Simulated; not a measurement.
Functionals compared on N on the 1x1 (001) surface of tetragonal WSi2 (cut with top plane Si), one in a 2x2 cell, started at the site 'bridge Si-Si (span 3.2 Å)', in the program (plane waves, PAW). The structure was relaxed with PBE; the other rows are single points on it, each with its references at the same level. Cutoff 420 eV (500 eV for r2SCAN).

Model: 25-atom slab, 6.4 Å thick at the start under the adsorbate (thin: gaps and levels are the slab's own), 5x5x1 mesh, Fermi-Dirac 0.1 eV, dipole correction, 12 atoms held, the rest relaxed; symmetry of the start imposed; no spin, no spin-orbit, no U, no dispersion correction. At the end it is bonded to 2 Si + 2 W. In PBE it is, or lies within 0.03 eV of, the lowest of the starts that converged. These notes are the PBE run's. Adsorption energies are against ½ N2(g). A negative adsorption energy means that the adsorbate is more stable on the surface than in its reference.

```json
[
 {"functional": "PBE", "adsorption energy (eV)": "-0.79", "work function of the top face (eV)": "4.51", "change of the work function (eV)": "0.03", "rough cost of the single point": "–"},
 {"functional": "RPBE", "adsorption energy (eV)": "…", "work function of the top face (eV)": "…", "change of the work function (eV)": "…", "rough cost of the single point": "around 2.1 core-minutes (rough)"},
 {"functional": "r2SCAN", "adsorption energy (eV)": "-0.80", "work function of the top face (eV)": "4.60", "change of the work function (eV)": "0.02", "rough cost of the single point": "about 4 core-minutes (a rough figure)"}
]
```

Q: What belongs in the gaps?

A: 
- RPBE, adsorption energy (eV): -0.53
- RPBE, work function of the top face (eV): 4.44
- RPBE, change of the work function (eV): 0.02

The program is a code for electronic structure.
